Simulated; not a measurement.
HfSi₂ (model structure, started from the C49 type, Cmcm, No. 63, 6 atoms in the cell) was calculated with r²SCAN (PAW).

Run with plane-wave cutoff 560 eV, 16×16×16 k mesh, Fermi–Dirac smearing 0.05 eV, scalar-relativistic PAW data made under PBE.

Cell (relaxed at this level):

Space group Cmcm (No. 63); a = 3.656 Å, b = 14.593 Å, c = 3.642 Å, α = β = γ = 90.00°

| atom | site | symmetry | x | y | z |
|---|---|---|---|---|---|
| Si | 4c | m2m | 0.0000 | 0.0531 | 0.7500 |
| Si | 4c | m2m | 0.0000 | 0.2498 | 0.2500 |
| Hf | 4c | m2m | 0.0000 | 0.6058 | 0.2500 |
(The calculation used a cell of 6 atoms; values per cell refer to that cell.)

Problem. What does this level give for the bulk modulus?

Solution. 
bulk modulus: 132 GPa

The run finds no gap.

Note: the bulk modulus is −V dP/dV from two relaxed cells at ±2 % in volume; the relaxation could raise the start's symmetry but not lower it, so the cell can be a saddle point.

Spin–orbit coupling is not included; it can open a gap where bands touch, and shift volumes and moduli.

The computed numbers hold no vibrational or temperature effects.

Cost on a shared machine: about 30 core-minutes (a rough figure).

A model structure was made by putting elements into a prototype or built by hand; it is no filed structure, need not be a known phase, and can be a saddle point held by its symmetry.
